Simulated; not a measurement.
Response to strain in KNbO3

Base system: KNbO3 (space group P4mm, No. 99; a = 3.9753 Å, c = 4.1075 Å).

Strains are applied to the cell and any free atomic positions relax.

Computed with r2SCAN/PAW, no spin-orbit coupling.

| isotropic strain (%) | band gap (eV) |
|---|---|
| -0.28 | 2.02 |
| 0 | 2.00 |
| 0.38 | ? |
| 5.01 | 1.70 |

Problem. Fit E_g = E₀ + Dε (ε in %) to the rows shown and predict the withheld row.

Solution. Least squares on the printed values gives E₀ = 2.00 eV, D = -60.2 meV per % of strain (largest residual 0.00 eV); this predicts 1.98 eV, and the run gives 1.98 eV, in agreement.

Whether these cells are dynamically stable was not tested. This is not the structure that KNbO3 has at room temperature and ambient pressure.
